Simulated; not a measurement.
Start from AlSb in the zinc blende structure (space group F-43m, No. 216; a = 6.157 Å). Axes: x, y, z lie along the cube axes.

Perturbation: uniaxial stress, 2 GPa compression along z, with the cell and atoms free to relax against it.

Levels (PAW, earlier PAW set): PBEsol (420 eV, spin-orbit coupling left out); r2SCAN (500 eV, without spin-orbit coupling); HSE06 (420 eV, scalar-relativistic without spin-orbit coupling); PBEsol+SOC (420 eV, spin-orbit coupling included); HSE06+SOC (420 eV, noncollinear with spin-orbit coupling).

At the geometry relaxed with PBEsol, these levels gave the following band gaps, in shuffled order: (a) 1.04 eV, (b) 1.30 eV, (c) 1.14 eV, (d) 0.57 eV, (e) 0.72 eV.

### Question
Match each gap to its level.

### Answer
(a) r2SCAN; (b) HSE06; (c) HSE06+SOC; (d) PBEsol+SOC; (e) PBEsol.

Single points use the geometry relaxed with PBEsol. HSE06 was sampled on its mesh, a few special points and the semilocal edge points, so its gap is an upper bound. The spin-orbit shifts are approximate. Spin-orbit coupling, missing from the scalar runs, can matter with Sb. Load acts through the strain it causes; cell and atoms are relaxed under it. Beyond what the load breaks, stability against distortions was not tested.
